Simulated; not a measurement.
# (ZnO)7/(CdO)7 wurtzite (11-20) superlattice on CdO (CdO held in this type, which need not be the stable form)

A (11-20) superlattice of 7 layers of ZnO and 7 of CdO (both in the wurtzite type), in-plane lattice that of CdO; the cell holds Zn14O28Cd14 (CdO held in this type, which need not be the stable form).

Levels used, each named beside its values: PBE (plane waves to 420 eV, PAW); HSE06 (plane waves to 420 eV, PAW). Geometries and values that name no level are of the first. No spin–orbit coupling; PBE gaps are too small against experiment. Its k-point mesh 5×5×2, Fermi–Dirac width 0.01 eV. HSE06 ran on meshes of its own (3×3×1); its edges and gaps are taken over the mesh and over extra points off it, mostly where PBE has its edges.

| Quantity | Value |
|---|---|
| period | 23.36 Å |
| in-plane lattice vector | 6.357 Å |
| strain of bulk ZnO held on this lattice, in plane and along the normal | +11.91 and +9.50 %, then -7.50 % |
| PBE gap of the superlattice over the mesh and listed points off it | under 0.05 eV |
| HSE06 gap of the superlattice over the mesh and listed points off it | 1.25 eV |

```yaml
crystal:
  lattice:
    - [6.35655, 0.00000, 0.00000]
    - [0.00000, 5.79656, 0.00000]
    - [0.00000, 0.00000, 23.36341]
  atoms:
    - { symbol: Zn, position: [0.99091, 0.99646, 0.99994] }
    - { symbol: O, position: [0.97593, 0.35596, 0.00171] }
    - { symbol: Zn, position: [0.67575, 0.49646, 0.99994] }
    - { symbol: O, position: [0.69073, 0.85596, 0.00171] }
    - { symbol: Zn, position: [0.49681, 0.98563, 0.06451] }
    - { symbol: O, position: [0.48458, 0.35552, 0.06332] }
    - { symbol: Zn, position: [0.16986, 0.48563, 0.06451] }
    - { symbol: O, position: [0.18209, 0.85552, 0.06332] }
    - { symbol: Zn, position: [0.99656, 0.98287, 0.12874] }
    - { symbol: O, position: [0.98680, 0.35368, 0.12926] }
    - { symbol: Zn, position: [0.67011, 0.48287, 0.12874] }
    - { symbol: O, position: [0.67987, 0.85368, 0.12926] }
    - { symbol: Zn, position: [0.49601, 0.98265, 0.19390] }
    - { symbol: O, position: [0.48733, 0.35365, 0.19390] }
    - { symbol: Zn, position: [0.17066, 0.48265, 0.19390] }
    - { symbol: O, position: [0.17934, 0.85365, 0.19390] }
    - { symbol: Zn, position: [0.99656, 0.98287, 0.25907] }
    - { symbol: O, position: [0.98680, 0.35368, 0.25854] }
    - { symbol: Zn, position: [0.67011, 0.48287, 0.25907] }
    - { symbol: O, position: [0.67987, 0.85368, 0.25854] }
    - { symbol: Zn, position: [0.49681, 0.98563, 0.32330] }
    - { symbol: O, position: [0.48458, 0.35552, 0.32449] }
    - { symbol: Zn, position: [0.16986, 0.48563, 0.32330] }
    - { symbol: O, position: [0.18209, 0.85552, 0.32449] }
    - { symbol: Zn, position: [0.99091, 0.99646, 0.38787] }
    - { symbol: O, position: [0.97593, 0.35596, 0.38610] }
    - { symbol: Zn, position: [0.67575, 0.49646, 0.38787] }
    - { symbol: O, position: [0.69073, 0.85596, 0.38610] }
    - { symbol: Cd, position: [0.49712, 0.00770, 0.45806] }
    - { symbol: O, position: [0.50879, 0.39781, 0.45659] }
    - { symbol: Cd, position: [0.16954, 0.50770, 0.45806] }
    - { symbol: O, position: [0.15788, 0.89781, 0.45659] }
    - { symbol: Cd, position: [0.99714, 0.01172, 0.53652] }
    - { symbol: O, position: [0.00345, 0.39817, 0.53702] }
    - { symbol: Cd, position: [0.66952, 0.51172, 0.53652] }
    - { symbol: O, position: [0.66321, 0.89817, 0.53702] }
    - { symbol: Cd, position: [0.49834, 0.01312, 0.61555] }
    - { symbol: O, position: [0.50185, 0.39930, 0.61511] }
    - { symbol: Cd, position: [0.16833, 0.51312, 0.61555] }
    - { symbol: O, position: [0.16481, 0.89930, 0.61511] }
    - { symbol: Cd, position: [0.99904, 0.01288, 0.69390] }
    - { symbol: O, position: [0.00100, 0.39894, 0.69390] }
    - { symbol: Cd, position: [0.66762, 0.51288, 0.69390] }
    - { symbol: O, position: [0.66567, 0.89894, 0.69390] }
    - { symbol: Cd, position: [0.49834, 0.01312, 0.77226] }
    - { symbol: O, position: [0.50185, 0.39930, 0.77269] }
    - { symbol: Cd, position: [0.16833, 0.51312, 0.77226] }
    - { symbol: O, position: [0.16481, 0.89930, 0.77269] }
    - { symbol: Cd, position: [0.99714, 0.01172, 0.85129] }
    - { symbol: O, position: [0.00345, 0.39817, 0.85079] }
    - { symbol: Cd, position: [0.66952, 0.51172, 0.85129] }
    - { symbol: O, position: [0.66321, 0.89817, 0.85079] }
    - { symbol: Cd, position: [0.49712, 0.00770, 0.92974] }
    - { symbol: O, position: [0.50879, 0.39781, 0.93122] }
    - { symbol: Cd, position: [0.16954, 0.50770, 0.92974] }
    - { symbol: O, position: [0.15788, 0.89781, 0.93122] }
```
